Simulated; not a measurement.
O2 on the 1x1 (100) surface of beta Ga2O3 (cut with top plane Ga + 2 O), one in a 2x1 cell, energies for each (36.2 Å²). Energies are against O2(g), without zero-point or thermal terms; each row is named by its start (#2, #3: further inequivalent places of a kind).

Host crystal: beta Ga2O3, with a band gap (PBE, scalar-relativistic without spin-orbit coupling).

Calculation: PBE with D3(BJ) dispersion (plane waves to 420 eV, PAW).

Model: 42-atom slab, 10.2 Å thick at the start under the adsorbate (thin: gaps and levels are the slab's own), 3x4x1 mesh, Fermi-Dirac 0.01 eV, dipole correction, 20 atoms held, the rest relaxed; each run with such symmetry as its start has; spin-polarised from one start with parallel moments (other orders not tried), no spin-orbit, no U.

A negative adsorption energy means that the adsorbate is more stable on the surface than in its reference. Starts that drift may end in the same place. Heights count from the host atoms within 0.3 Å of the top one. Height and nearest host atom refer to one O atom of the molecule, the one placed on the site at the start; if the molecule turns, its other atom may end closer to the surface, so different heights need not mean different end states.

```json
[
 {"starting site": "top O", "E_ads (eV)": "-0.12", "height (Å)": "3.28", "nearest host atom (Å)": "O 3.42", "bonded to": "none within bonding distance", "change of the vacuum step (eV)": "-0.22", "lateral drift (Å)": "1.3", "moment (μB)": "2.0"},
 {"starting site": "top O #2", "E_ads (eV)": "-0.11", "height (Å)": "3.11", "nearest host atom (Å)": "O 3.25", "bonded to": "none within bonding distance", "change of the vacuum step (eV)": "-0.12", "lateral drift (Å)": "1.2", "moment (μB)": "2.0"},
 {"starting site": "top Ga", "E_ads (eV)": "-0.12", "height (Å)": "2.76", "nearest host atom (Å)": "Ga 2.94", "bonded to": "none within bonding distance", "change of the vacuum step (eV)": "-0.22", "lateral drift (Å)": "0.1", "moment (μB)": "2.0"},
 {"starting site": "hollow Ga-O-O over Ga at depth 3.2 Å", "E_ads (eV)": "-0.12", "height (Å)": "2.75", "nearest host atom (Å)": "Ga 2.93", "bonded to": "none within bonding distance", "change of the vacuum step (eV)": "-0.22", "lateral drift (Å)": "1.4", "moment (μB)": "2.0"},
 {"starting site": "hollow Ga over Ga at depth 9.3 Å", "E_ads (eV)": "-0.12", "height (Å)": "2.75", "nearest host atom (Å)": "Ga 2.92", "bonded to": "none within bonding distance", "change of the vacuum step (eV)": "-0.22", "lateral drift (Å)": "1.3", "moment (μB)": "2.0"}
]
```
